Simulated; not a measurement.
Start of a relaxation of (MgO)6/(ZnO)14 wurtzite (0001) superlattice on GaN (MgO held in this type, which need not be the stable form):

```xyz
40
Lattice="3.2181 0.0000 0.0000 -1.6091 2.7870 0.0000 0.0000 0.0000 53.4137" Properties=species:S:1:pos:R:3 pbc="T T T"
Mg     0.0000     1.8580     0.0000
O      0.0000     1.8580     1.9632
Mg     1.6091     0.9290     2.6106
O      1.6091     0.9290     4.5737
Mg     0.0000     1.8580     5.2211
O      0.0000     1.8580     7.1843
Mg     1.6091     0.9290     7.8317
O      1.6091     0.9290     9.7949
Mg     0.0000     1.8580    10.4423
O      0.0000     1.8580    12.4054
Mg     1.6091     0.9290    13.0529
O      1.6091     0.9290    15.0160
Zn     0.0000     1.8580    15.6847
O      0.0000     1.8580    17.7124
Zn     1.6091     0.9290    18.3812
O      1.6091     0.9290    20.4089
Zn     0.0000     1.8580    21.0776
O      0.0000     1.8580    23.1053
Zn     1.6091     0.9290    23.7741
O      1.6091     0.9290    25.8018
Zn     0.0000     1.8580    26.4705
O      0.0000     1.8580    28.4982
Zn     1.6091     0.9290    29.1669
O      1.6091     0.9290    31.1947
Zn     0.0000     1.8580    31.8634
O      0.0000     1.8580    33.8911
Zn     1.6091     0.9290    34.5598
O      1.6091     0.9290    36.5876
Zn     0.0000     1.8580    37.2563
O      0.0000     1.8580    39.2840
Zn     1.6091     0.9290    39.9527
O      1.6091     0.9290    41.9805
Zn     0.0000     1.8580    42.6492
O      0.0000     1.8580    44.6769
Zn     1.6091     0.9290    45.3456
O      1.6091     0.9290    47.3734
Zn     0.0000     1.8580    48.0421
O      0.0000     1.8580    50.0698
Zn     1.6091     0.9290    50.7385
O      1.6091     0.9290    52.7663
```

Method: PBE (plane waves to 420 eV, PAW). Spin–orbit coupling is left out. Its k-point mesh 9×9×1, Fermi–Dirac width 0.01 eV.

Held fixed: cell quantities a, b, angles; free forces relaxed under 0.02 eV/Å.

**Question.** What does it relax into, and how much energy is released?

**Answer.** The energy falls by 0.076 eV, and the end has space group P3m1, which the start had and the run cannot lower.

```xyz
40
Lattice="3.2181 0.0000 0.0000 -1.6091 2.7870 0.0000 0.0000 0.0000 53.5338" Properties=species:S:1:pos:R:3 pbc="T T T"
Mg     0.0000     1.8580    -0.1122
O      0.0000     1.8580     1.8768
Mg     1.6091     0.9290     2.5372
O      1.6091     0.9290     4.5247
Mg     0.0000     1.8580     5.1846
O      0.0000     1.8580     7.1722
Mg     1.6091     0.9290     7.8321
O      1.6091     0.9290     9.8197
Mg     0.0000     1.8580    10.4798
O      0.0000     1.8580    12.4677
Mg     1.6091     0.9290    13.1303
O      1.6091     0.9290    15.1221
Zn     0.0000     1.8580    15.8300
O      0.0000     1.8580    17.8265
Zn     1.6091     0.9290    18.5176
O      1.6091     0.9290    20.5163
Zn     0.0000     1.8580    21.2076
O      0.0000     1.8580    23.2062
Zn     1.6091     0.9290    23.8975
O      1.6091     0.9290    25.8961
Zn     0.0000     1.8580    26.5875
O      0.0000     1.8580    28.5861
Zn     1.6091     0.9290    29.2775
O      1.6091     0.9290    31.2761
Zn     0.0000     1.8580    31.9675
O      0.0000     1.8580    33.9661
Zn     1.6091     0.9290    34.6576
O      1.6091     0.9290    36.6561
Zn     0.0000     1.8580    37.3475
O      0.0000     1.8580    39.3461
Zn     1.6091     0.9290    40.0375
O      1.6091     0.9290    42.0361
Zn     0.0000     1.8580    42.7275
O      0.0000     1.8580    44.7261
Zn     1.6091     0.9290    45.4174
O      1.6091     0.9290    47.4162
Zn     0.0000     1.8580    48.1068
O      0.0000     1.8580    50.1055
Zn     1.6091     0.9290    50.8003
O      1.6091     0.9290    52.7938
```
